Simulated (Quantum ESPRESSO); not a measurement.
## Short convergence ladders for a (111) slab of ZrO2 (cut from a parent of space group no. 225; 6 atoms in the cell)

```
CELL_PARAMETERS angstrom
      3.61717     0.00000     0.00000
     -1.80859     3.13256     0.00000
      0.00000     0.00000    18.43010
ATOMIC_POSITIONS crystal
  O  0.66667 0.33333 0.37981
  O  0.00000 0.00000 0.45994
  O  0.33333 0.66667 0.54006
  O  0.66667 0.33333 0.62019
  Zr 0.33333 0.66667 0.41987
  Zr 0.00000 0.00000 0.58012
```

Base method: PBE, PseudoDojo standard norm-conserving (PBE) pseudopotentials (plane waves; Quantum ESPRESSO).

Base settings: ecutwfc = 85 Ry; occupations = smearing; smearing = fermi-dirac; degauss = 0.000734986 Ry; mixing_mode = local-TF; potentials = {O: O.upf, Zr: Zr.upf}; K_POINTS = automatic 4 4 1 0 0 0; conv_thr = 1e-10 Ry; mixing_beta = 0.3.

The count of work is k-points × plane waves × bands × iterations; it is no time. 

**The vacuum**

The mesh stays at the base's, so the ladder's end is converged at best in this setting alone.

Only quantities that move along the ladder and can be compared are tabulated.

```csv
vacuum between outermost atoms (Å),free energy less the last step's (meV/atom),largest difference of a force vector from the last step's (eV/Å),gap on the mesh (eV)
3.0,13.61,0.212,3.562
5.0,-0.63,0.010,3.762
14.0,0.00,0.003,3.768
30.0,0.00,0.000,3.768
```

Smallest vacuum between outermost atoms (Å) that holds the gap on the mesh within 0.02 eV of the last step, with all finer ones: 5.0; the step before is off by 0.21 eV.

Smallest vacuum between outermost atoms (Å) that holds the free energy within 2 meV/atom of the last step, with all finer ones: 5.0; the step before is off by 14 meV/atom.

Smallest vacuum between outermost atoms (Å) that holds the forces within 0.02 eV/Å of the last step, with all finer ones: 5.0; the step before is off by 0.21 eV/Å.

**The depth of the slab**

On the (111) slab of ZrO2 (cut from a parent of space group no. 225; 3 atoms in the cell), and deeper slabs.

Surface energy = (E_slab − N e_bulk)/2A, with e_bulk from the bulk crystal on its finest mesh (328 k-points); errors per atom of slab and bulk, whose meshes differ, grow with N.

The mesh stays at the base's, so the ladder's end is converged at best in this setting alone.

Only quantities that move along the ladder and can be compared are tabulated.

| atoms | unrelaxed surface energy (J/m²) | gap on the mesh (eV) | count of work / last |
|---|---|---|---|
| 3 | 1.081 | 3.081 | 0.062 |
| 6 | 0.887 | 3.768 | 0.17 |
| 15 | 0.896 | 3.472 | 1.0 |

Smallest size that holds the unrelaxed surface energy within 0.1 J/m² of the last step, with all finer ones: 6, at 0.17 of the last step's count of work; the step before is off by 0.19 J/m².

Smallest size that holds the gap on the mesh within 0.1 eV: not settled: the last two steps still differ by 0.30 eV, over half the tolerance, so the ladder does not show it.

On the base run: the starting cell has typed, rounded lattice constants, without a prior relaxation at this level. The slab is cut from that crystal, and its faces are unrelaxed. Its lattice was rescaled by up to half a per cent. Spin polarisation is off, though cut faces can carry moments; a gap of a slab can lie between surface states. In the base run, forces exceed 1 eV/Å.
